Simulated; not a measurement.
Worked example: self-consistent single point of the (001) slab of SrTe (cut from a parent of space group no. 225; 8 atoms in the cell) in the unnamed code.

Method of the run: PBE (plane waves, PAW; the unnamed code).

```yaml
crystal:
  lattice:
    - [4.72346, 0.00000, 0.00000]
    - [-4.72346, 4.72346, 0.00000]
    - [0.00000, 0.00000, 24.01989]
  atoms:
    - { symbol: Sr, position: [0.00000, 0.00000, 0.43048] }
    - { symbol: Sr, position: [0.00000, 0.50000, 0.29142] }
    - { symbol: Sr, position: [0.00000, 0.00000, 0.70857] }
    - { symbol: Sr, position: [0.00000, 0.50000, 0.56952] }
    - { symbol: Te, position: [0.00000, 0.50000, 0.43048] }
    - { symbol: Te, position: [0.00000, 0.00000, 0.29142] }
    - { symbol: Te, position: [0.00000, 0.50000, 0.70857] }
    - { symbol: Te, position: [0.00000, 0.00000, 0.56952] }
```

Reference input (self-consistent single point, DFT, PBE, plane waves, default PAW files): basis.ecutwfc = 420 eV; kpoints.mp_grid.grid = 5 5 1; hamiltonian.xc = pbe; hamiltonian.pseudopotentials = {kind: paw} (the program's default PAW files); scf.occupations.method = fermi_dirac; scf.occupations.width = 0.05 eV. This run's input differs from it in these lines:

Unnamed-code input:
```diff
@@ -16,3 +16,3 @@
 basis:
-  ecutwfc: 420.0
+  ecutwfc: 250.0
 kpoints:
```

The program printed (abridged):

```
SCF iter   1: F=—  HF=-42106.417620 eV  |F-HF|=—  |Δ(HF+E_count)|=         —  Δρ=5.66e-3  dr2=7.56e-2  ethr=1.77e-3  ⟨swp⟩=13.8  Hψ=2182  notcnv=0
all-band conjugate gradients solve this SCF's bands
preconditioner: auto → Resta (q_TF=auto, 2.076 Å⁻¹)
SCF iter   2: F=—  HF=-42106.334155 eV  |F-HF|=—  |Δ(HF+E_count)|=   8.35e-2  Δρ=2.21e-3  dr2=8.37e-3  ethr=7.27e-5  ⟨swp⟩=2.5  Hψ=796  notcnv=0  defer=27
   [... lines left out ...]
SCF iter   4: F=—  HF=-42106.331154 eV  |F-HF|=—  |Δ(HF+E_count)|=   2.06e-4  Δρ=8.90e-5  dr2=5.99e-5  ethr=5.48e-7  ⟨swp⟩=2.0  Hψ=447  notcnv=0  defer=27
SCF iter   5: F=—  HF=-42106.330664 eV  |F-HF|=—  |Δ(HF+E_count)|=   4.90e-4  Δρ=2.82e-5  dr2=6.39e-6  ethr=5.76e-8  ⟨swp⟩=2.0  Hψ=543  notcnv=0  defer=27
SCF iter   6: F=—  HF=-42106.330663 eV  |F-HF|=—  |Δ(HF+E_count)|=   1.39e-6  Δρ=5.10e-6  dr2=1.63e-7  ethr=6.14e-9  ⟨swp⟩=3.0  Hψ=666  notcnv=0  defer=27
SCF iter   7: F=-42106.330663 eV  HF=-42106.330663 eV  |F-HF|=2.17e-8  |Δ(HF+E_count)|=   4.02e-7  Δρ=1.62e-6  dr2=3.85e-8  ethr=9.62e-11  ⟨swp⟩=15.8  Hψ=1838  notcnv=0
SCF 1 converged in 7 iterations: F = -42106.330663 eV  dr2 = 3.85e-8
Free energy (F): -42106.330663 eV
Internal energy: -42106.330663 eV  (E = F + TS)
E sigma→0 (E₀):  -42106.330663 eV
Fermi energy:    2.812761 eV
--- Forces (eV/Å), atoms counted from 1 ---
  atom   1  Sr     0.00000000     0.00000000    -0.03105625
  atom   2  Sr     0.00000000     0.00000000     0.30157715
  atom   3  Sr     0.00000000     0.00000000    -0.30157715
  atom   4  Sr     0.00000000     0.00000000     0.03105625
  atom   5  Te     0.00000000     0.00000000    -0.08031511
  atom   6  Te     0.00000000     0.00000000    -0.27755935
  atom   7  Te     0.00000000     0.00000000     0.27755935
  atom   8  Te     0.00000000     0.00000000     0.08031511
--- Stress (GPa, compression-positive) ---
       -0.255361       0.000000       0.000000
        0.000000      -0.255361       0.000000
        0.000000       0.000000       0.030038
  P = ⅓ Tr σ = -0.1602 GPa (-1.602 kbar)
  The stress holds the Pulay correction. Without it, at fixed plane waves, as pw.x and ABINIT print it: P = -8.5037 GPa
```

The run converged in 7 iterations. Against the reference run the free energy rises by 446 meV/atom, the largest force moves little (0.295 to 0.302 eV/Å) and the gap on the mesh hardly changes (1.895 to 1.901 eV).

The starting cell has typed, rounded lattice constants, without a prior relaxation at this level. The slab is cut from that crystal, and its faces are unrelaxed. Its lattice was rescaled by up to half a per cent. Spin-orbit coupling is off. Spin polarisation is off, though cut faces can carry moments; a gap of a slab can lie between surface states. The cutoff lies below the one recommended for these files.
